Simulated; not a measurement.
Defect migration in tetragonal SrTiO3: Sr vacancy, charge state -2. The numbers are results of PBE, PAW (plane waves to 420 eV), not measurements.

80-site cell at the relaxed PBE lattice, a 2×2×2 k-point mesh shifted by half a step, smearing 0.01 eV, spin-restricted, no finite-size correction. No zero-point or tunnelling terms. The charge state is imposed; whether it is stable for some Fermi level was not computed. Forms of the defect that were not tried may lie lower.

Barriers: single points on a 3×3×3 k-point mesh shifted by half a step at the bands' geometries.

Relaxed starting cell (atoms counted from 1):

```xyz
79
Lattice="11.1106 0.0000 0.0000 0.0000 11.1106 0.0000 0.0000 0.0000 7.8936" Properties=species:S:1:pos:R:3 pbc="T T T"
Sr     2.7826     5.5900     1.9331
Sr     8.3538     0.0384     1.9303
Sr     8.3357     5.5901     1.9350
Sr     0.0211     2.7918     1.9172
Sr     0.0283     8.3995     1.9222
Sr     5.5238     2.7953     1.9242
Sr     5.5245     8.4083     1.9311
Ti     0.0551     0.0593    -0.0611
Ti     0.0148     5.6065    -0.0530
Ti     5.5070     0.0648    -0.0493
Ti     5.5445     5.6015    -0.0550
Ti     2.7821     2.8001    -0.0638
Ti     2.7902     8.4465    -0.0423
Ti     8.3320     2.8084    -0.0556
Ti     8.3361     8.3912    -0.0480
O      2.6355     2.8246     2.0071
O      2.6454     8.2276     2.0094
O      8.1735     2.7207     2.0110
O      8.1628     8.2715     2.0108
O      0.0549     0.0018     2.0066
O      0.1554     5.5337     2.0100
O      5.7438     0.0006     2.0093
O      5.7107     5.5511     2.0106
O      1.2981     4.0606    -0.0631
O      1.2793     9.5878    -0.0948
O      6.8488     4.0309    -0.0523
O      6.8724     9.5909    -0.0542
O      1.4271     1.3301    -0.1584
O      1.4610     6.8233    -0.0835
O      7.0414     1.2559    -0.0826
O      7.0324     6.8054    -0.0943
O      4.0799     4.2277     0.1566
O      4.1363     9.7314     0.0735
O      9.6317     4.2033     0.1619
O      9.6367     9.7499     0.1539
O      4.2912     1.4913     0.0420
O      4.2541     6.9867     0.1261
O      9.7946     1.4339     0.1214
O      9.8027     6.9817     0.1492
Sr     0.0014     2.8119     5.8801
Sr     0.0044     8.3703     5.8750
Sr     5.5455     2.8023     5.8603
Sr     5.5453     8.3809     5.8917
Sr     2.7825     0.0437     5.8556
Sr     2.7769     5.5942     5.8745
Sr     8.3318     0.0306     5.8757
Sr     8.3271     5.5860     5.8756
Ti     2.7689     2.7872     3.8384
Ti     2.7761     8.4314     3.8573
Ti     8.3317     2.8034     3.8865
Ti     8.3248     8.3860     3.8915
Ti     0.0501     0.0476     3.8413
Ti     0.0145     5.5991     3.8891
Ti     5.5087     0.0591     3.8565
Ti     5.5430     5.6024     3.8905
O     -0.1621    -0.0557     5.9684
O     -0.1678     5.5136     5.9567
O      5.4326    -0.0480     5.9639
O      5.4052     5.5017     5.9566
O      2.9204     2.8085     5.9664
O      2.9094     8.3097     5.9652
O      8.4768     2.7798     5.9573
O      8.4888     8.3107     5.9558
O      4.1489     1.3495     3.9695
O      4.0985     6.8433     3.8926
O      9.6544     1.2826     3.9051
O      9.6450     6.8226     3.8763
O      4.2369     4.0773     3.8575
O      4.2661     9.5989     3.9287
O      9.7948     4.0481     3.8483
O      9.7893     9.6031     3.8547
O      1.3070     1.4495     4.1340
O      1.3154     6.9736     4.0923
O      6.8902     1.4122     4.1006
O      6.8726     6.9725     4.1119
O      1.4548     4.2035     4.0874
O      1.4170     9.7237     4.1173
O      7.0175     4.1981     4.0710
O      7.0186     9.7504     4.0711
```
Cell charge -2.

End state 1 differs by these moves (Å; atoms that move under 0.08 Å are left out):

| atom | element | Δx | Δy | Δz |
|---|---|---|---|---|
| 4 | Sr | 2.73 | -2.72 | 0.00 |
| 8 | Ti | -0.07 | 0.05 | 0.02 |
| 16 | O | 0.09 | -0.04 | 0.00 |
| 17 | O | -0.02 | 0.08 | 0.00 |
| 20 | O | 0.08 | -0.11 | 0.00 |
| 24 | O | 0.05 | 0.05 | -0.10 |
| 28 | O | 0.07 | -0.07 | 0.06 |
| 33 | O | -0.05 | 0.03 | 0.07 |
| 34 | O | -0.04 | 0.07 | -0.12 |
| 36 | O | -0.04 | -0.07 | 0.11 |
| 60 | O | 0.02 | -0.09 | 0.00 |
| 64 | O | -0.05 | -0.08 | -0.12 |
| 70 | O | -0.06 | 0.08 | 0.12 |
| 72 | O | 0.05 | -0.06 | -0.02 |

Task: What is the computed forward and backward barriers to end state 1 (PBE, PAW)?

Result: forward 3.28 eV, backward 3.28 eV; at the saddle point atom 4 has neighbours O at 2.29, 2 O at 2.32, O at 2.35; Ti at 2.94, Ti at 2.97 Å. The saddle point's order was not checked.
